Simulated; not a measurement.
Start of a relaxation of (HgSe)5/(AgI)3 zinc blende (110) superlattice on HgSe (AgI held in this type, which need not be the stable form):

```xyz
16
Lattice="4.4279 0.0000 0.0000 0.0000 6.2572 0.0000 0.0000 0.0000 18.3589" Properties=species:S:1:pos:R:3 pbc="T T T"
Hg     0.0000     0.0000     0.0000
Se     2.2140     1.5643     0.0000
Hg     2.2140     3.1286     2.2140
Se     0.0000     4.6929     2.2140
Hg     0.0000     0.0000     4.4279
Se     2.2140     1.5643     4.4279
Hg     2.2140     3.1286     6.6418
Se     0.0000     4.6929     6.6418
Hg     0.0000     0.0000     8.8558
Se     2.2140     1.5643     8.8558
Ag     2.2140     3.1286    11.1776
I      0.0000     4.6929    11.1776
Ag     0.0000     0.0000    13.6073
I      2.2140     1.5643    13.6073
Ag     2.2140     3.1286    16.0370
I      0.0000     4.6929    16.0370
```

Method: PBE (plane waves to 420 eV, PAW). Scalar-relativistic, without spin–orbit coupling. Its k-point mesh 7×5×2, Fermi–Dirac width 0.01 eV.

Held fixed: cell quantities a, b, angles; free forces relaxed under 0.02 eV/Å.

What does it relax into, and how much energy is released?

The energy falls by 0.560 eV, and the end has space group Pmm2, which the start had and the run cannot lower.

```xyz
16
Lattice="4.4279 0.0000 0.0000 0.0000 6.2572 0.0000 0.0000 0.0000 18.5877" Properties=species:S:1:pos:R:3 pbc="T T T"
Hg     0.0000     0.1458     0.3359
Se     2.2139     1.5792    -0.0448
Hg     2.2139     3.0638     2.1866
Se     0.0000     4.6349     2.3090
Hg     0.0000     0.0166     4.4831
Se     2.2139     1.5692     4.4831
Hg     2.2139     3.0638     6.7795
Se     0.0000     4.6349     6.6572
Hg     0.0000     0.1458     8.6303
Se     2.2139     1.5792     9.0110
Ag     2.2139     2.9771    11.2242
I      0.0000     4.7842    11.2990
Ag     0.0000    -0.1023    13.7769
I      2.2139     1.6899    13.7769
Ag     2.2139     2.9771    16.3296
I      0.0000     4.7842    16.2548
```
